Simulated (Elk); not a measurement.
Input and output of a self-consistent single point for Cs (Im-3m, 1 atom in the cell) (Elk).

Level of theory: Elk with PBEsol, all-electron FP-LAPW, Elk's shipped species files, APW+lo basis with extra local orbitals.

The change in words: lattice scaled by 0.98; ngridk: 7 7 7 → 23 23 23. Reference geometry:
```yaml
crystal:
  lattice:
    - [-3.03475, 3.03475, 3.03475]
    - [3.03475, -3.03475, 3.03475]
    - [3.03475, 3.03475, -3.03475]
  atoms:
    - { symbol: Cs, position: [0.00000, 0.00000, 0.00000] }
```

Reference input (self-consistent single point, DFT, PBEsol, all-electron FP-LAPW, Elk's shipped species files, APW+lo basis with extra local orbitals): xctype = 22; rgkmax = 7.5; swidth = 0.00367493 Ha; ngridk = 7 7 7; gmaxvr = 14 1/bohr; nxlo = 2; lorbcnd = true; lmaxi = 2; maxscl = 100. This run's input differs from it in these lines:

```diff
@@ -28,5 +28,5 @@
 avec
-   -5.7348463567    5.7348463567    5.7348463567
-    5.7348463567   -5.7348463567    5.7348463567
-    5.7348463567    5.7348463567   -5.7348463567
+   -5.6201494296    5.6201494296    5.6201494296
+    5.6201494296   -5.6201494296    5.6201494296
+    5.6201494296    5.6201494296   -5.6201494296
 
@@ -42,3 +42,3 @@
 ngridk
-  7 7 7
+  23 23 23
```

Log, with long lists cut:

```
│ Self-consistent loop started │
│ Loop number : 1 │
 total energy                :     -7787.84207884
│ Loop number : 2 │
 total energy                :     -7787.85887066
RMS change in Kohn-Sham potential (target) :   0.6203688829E-01 (  0.1000000000E-05)
Absolute change in total energy (target)   :   0.1679182377E-01 (  0.1000000000E-03)
│ Loop number : 3 │
 total energy                :     -7787.86045756
RMS change in Kohn-Sham potential (target) :   0.5880822071E-01 (  0.1000000000E-05)
Absolute change in total energy (target)   :   0.5784851010E-02 (  0.1000000000E-03)
│ Loop number : 4 │
   [... lines left out ...]
Absolute change in total energy (target)   :   0.8581285601E-03 (  0.1000000000E-03)
│ Loop number : 12 │
 total energy                :     -7787.20033026
RMS change in Kohn-Sham potential (target) :   0.1725271755E-06 (  0.1000000000E-05)
Absolute change in total energy (target)   :   0.1990326773E-03 (  0.1000000000E-03)
│ Loop number : 13 │
 total energy                :     -7787.20033655
RMS change in Kohn-Sham potential (target) :   0.8525322883E-07 (  0.1000000000E-05)
Absolute change in total energy (target)   :   0.4346008609E-04 (  0.1000000000E-03)
Convergence targets achieved

│ Loop number : 14 │

Energies :
 Fermi                       :     0.676645546228E-01
 total energy                :     -7787.20033628

Density of states at Fermi energy :    34.28332982
 (states/Hartree/unit cell)

Estimated indirect band gap :   0.6831534992E-03
 from k-point    278 to k-point    128
Estimated direct band gap   :   0.3726755101E-01
 at k-point     12

Charges :
 core                        :    36.00000000
 valence                     :    19.00000000
 interstitial                :    2.014860904
 muffin-tins (core leakage)
  species :    1 (Cs)
   atom    1                 :    52.98513910     (  0.1241681144E-04)
 total in muffin-tins        :    52.98513910
 total calculated charge     :    54.99809386
 total charge                :    55.00000000
 error                       :   0.1906144887E-02

│ Self-consistent loop stopped │
```

The run converged in 14 iterations. The count includes the last loop, which Elk runs after its targets are met. Against the reference run the free energy goes up by 2.3 meV/atom. This difference mixes the compression with the change of k-mesh, so it is not the energy of compression alone.

The starting cell has typed, rounded lattice constants, without a prior relaxation at this level. Its lattice was rescaled by up to half a per cent. For this run, on top of that: lattice scaled by 0.98. Values depend on the basis (sphere radii, cutoffs, local orbitals), which need not be converged. The log's line on a gap gives a spacing of levels on this mesh, which the program prints for metals too.

Cost on one core of a shared machine: roughly 70 s.
